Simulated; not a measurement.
What Sn → Pd does to Sn4Pt

Start from Sn4Pt (space group Ccce, No. 68; a = 6.4244 Å, b = 11.4064 Å, c = 6.4089 Å).

One thing is altered: every Sn is replaced by Pd, then cell and atoms are relaxed.

Level of theory: PBEsol, PAW, cutoff 420 eV, without spin-orbit coupling. k-mesh 10×10×9 (Γ-centred); smearing 0.05 eV (Fermi–Dirac), for the changed cell.

```tsv
quantity	base	changed	shift
volume per atom	23.48 Å³	16.29 Å³	-7.19 Å³
space group	Ccce (No. 68)	Ccce (No. 68)	–
shortest interatomic distance	2.788 Å	2.566 Å	-0.2214 Å
band gap	zero	zero	–
```

Final structure:

```
Pd4Pt
1.0
    2.62584    -6.01902     0.00000
    2.62584     6.01902     0.00000
    0.00000     0.00000     5.15279
Pd Pt
8 2
Direct
  0.97405   0.67683   0.18141
  0.02595   0.32317   0.18141
  0.67683   0.97405   0.81859
  0.32317   0.02595   0.81859
  0.52595   0.82317   0.31859
  0.47405   0.17683   0.31859
  0.82317   0.52595   0.68141
  0.17683   0.47405   0.68141
  0.50000   0.50000   0.00000
  0.00000   0.00000   0.50000
```

Cost of the whole job for the changed cell (relaxation, final SCF and bands): about 20 core-minutes (a rough figure).

Spin-orbit coupling, missing from the scalar runs, can matter with Pt. Stability against distortions was not tested. As relaxed here, Pd4Pt is a hypothetical phase, not in the database extracts checked. The final runs are not spin-polarised. Pd4Pt changed shape or symmetry markedly on relaxing and may have left the parent's structure type. Pd4Pt has a high density of states at the Fermi level and may be magnetic at this level.
